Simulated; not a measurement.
The structure below was relaxed with DFT with r2SCAN, PAW potentials and a 500 eV plane-wave cutoff, scalar-relativistic without spin-orbit coupling.

Space group P-42m (No. 111); a = 5.067 Å, b = 5.067 Å, c = 5.209 Å, α = 90.00°, β = 90.00°, γ = 90.00°

```
atom  site  symmetry       x       y       z
----  ----  --------  ------  ------  ------
Hf      2e      222.  0.0000  0.5000  0.0000
Zr      1c      -42m  0.0000  0.0000  0.5000
Hf      1b      -42m  0.5000  0.5000  0.5000
O       4n       ..m  0.2488  0.2488  0.8044
O       4n       ..m  0.2518  0.2518  0.3029
```

Problem. Write out a cell with all atoms.

Solution. 
```xyz
12
Lattice="5.0670 0.0000 0.0000 0.0000 5.0670 0.0000 0.0000 0.0000 5.2091" Properties=species:S:1:pos:R:3 pbc="T T T"
Hf     2.5335     0.0000     0.0000
Hf     0.0000     2.5335     0.0000
Zr     0.0000     0.0000     2.6045
Hf     2.5335     2.5335     2.6045
O      3.8064     1.2606     1.0189
O      1.2606     3.8064     1.0189
O      3.7909     1.2761     3.6311
O      1.2761     3.7909     3.6311
O      3.7909     3.7909     1.5780
O      1.2761     1.2761     1.5780
O      3.8064     3.8064     4.1902
O      1.2606     1.2606     4.1902
```
This is the conventional cell.

These are small ordered cells, not random alloys; other orderings at the same x differ. Stability against distortions was not tested. The cell was made from ZrO2 by this change: x(Hf) = 0.75, 12 atoms, P-42m.
